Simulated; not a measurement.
Terminations of the (111)A surface of zinc-blende CdTe (Cd plane on top), measured from the surface '2x2 with 2 H on 4 top atoms'. Atoms come from or go to: Br: ½ Br2(g), Cd: hcp Cd, Cl: ½ Cl2(g), H: ½ H2(g), In: tetragonal indium, N: ½ N2(g), O: ½ O2(g), Si: silicon, Te: trigonal Te. ΔE is the energy of forming the row's surface from that one (negative: more stable at these reservoirs); the vacuum level's shift is aligned on the shared bottom. No zero-point or thermal terms. These are constructed structures in small cells; real faces may alloy, dewet or reconstruct in larger ones, and not all known structures of the face are among them. Slabs of about 16 Å with all that they carry, Fermi-Dirac smearing of 0.025 eV. Bottom of the slabs: H caps. Relaxed from the named starts with such symmetry as they have, on meshes of like density; energies extrapolated to zero smearing; no spin-orbit coupling, no U. Spin-polarised runs, if any, are marked in brackets, and their order is one that fits the cell; the others ran without spin. Where a second, spin-polarised start was run, the lower counts. A dash marks a value that is undefined for that row (no clear gap, or no work function of a gapped slab) or was not read reliably on its mesh.

Calculation: PBE (plane waves to 420 eV, PAW).

```tsv
surface	atoms added per 1x1	ΔE per 1x1 (eV)	slab gap (eV)	shift of the vacuum level (eV)	work function (eV)
2x2 Cd adatom at H3	+0.25 Cd, -0.5 H	0.24	–	-1.28	3.68
2x2 Cd adatom at T4 (1 Cd–Te bonds broke)	+0.25 Cd, -0.5 H	0.08	–	-1.07	–
2x2 Te adatom at T4 (1 Te–Te bonds broke)	-0.5 H, +0.25 Te	-0.21	0.57	-0.48	–
2x2 with 2 NH2 on 4 top atoms	+0.5 H, +0.5 N	…	0.84	0.03	–
2x2 In adatom at T4 (1 Cd–In, 1 In–Te bonds broke) [spin, 0.5 μB a cell]	-0.5 H, +0.25 In	0.15	–	-1.24	3.46
2x2 Si adatom at T4 (3 Cd–Si bonds formed)	-0.5 H, +0.25 Si	0.33	–	-0.64	–
2x2 with 2 Cl on 4 top atoms	+0.5 Cl, -0.5 H	-0.94	0.99	1.57	–
OH on every top atom (2 Cd–O bonds formed; 2 Cd–Te bonds broke; like top atoms buckled by 0.5 Å)	+0.5 H, +1 O	-1.79	–	-0.52	5.34
2x2 Te adatom at H3	-0.5 H, +0.25 Te	-0.24	0.79	-0.50	–
NH2 on every top atom	+1.5 H, +1 N	0.04	–	-0.27	5.50
Br on every top atom	+1 Br, -0.5 H	-0.91	–	1.57	7.44
relaxed from the ideal Cd-terminated 1x1 (like top atoms buckled by 1.2 Å)	-0.5 H	0.18	–	-1.14	3.60
```

Q: Fill in the missing entries.

A: 
- 2x2 with 2 NH2 on 4 top atoms, ΔE per 1x1 (eV): -0.30
